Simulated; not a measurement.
# Response to strain in Rb

The reference is Rb in the bcc (W type) structure (space group Im-3m, No. 229; a = 5.571 Å; relaxed with 0.1 eV smearing).

Strains are applied to the cell and any free atomic positions relax.

Level of theory: PBEsol, PAW, 420 eV (without spin-orbit coupling).

Notes on the quantities. energy relative to the base: free energy F.

```tsv
change	energy relative to the base	volume per atom	pressure
base	0 meV/atom	86.46 Å³	0.0 GPa
isotropic strain −3.00 %	+6.9 meV/atom	78.91 Å³	0.3 GPa
isotropic strain −2.50 %	+4.7 meV/atom	80.14 Å³	0.3 GPa
isotropic strain −2.00 %	+3.0 meV/atom	81.38 Å³	0.2 GPa
isotropic strain −1.50 %	+1.7 meV/atom	82.63 Å³	0.1 GPa
isotropic strain −0.50 %	+0.2 meV/atom	85.17 Å³	0.0 GPa
isotropic strain +1.00 %	+0.7 meV/atom	89.08 Å³	-0.1 GPa
isotropic strain +1.50 %	+1.5 meV/atom	90.41 Å³	-0.1 GPa
isotropic strain +2.00 %	+2.7 meV/atom	91.76 Å³	-0.2 GPa
isotropic strain +2.50 %	+4.1 meV/atom	93.11 Å³	-0.2 GPa
```

Stability against distortions was not tested. The final runs are not spin-polarised.
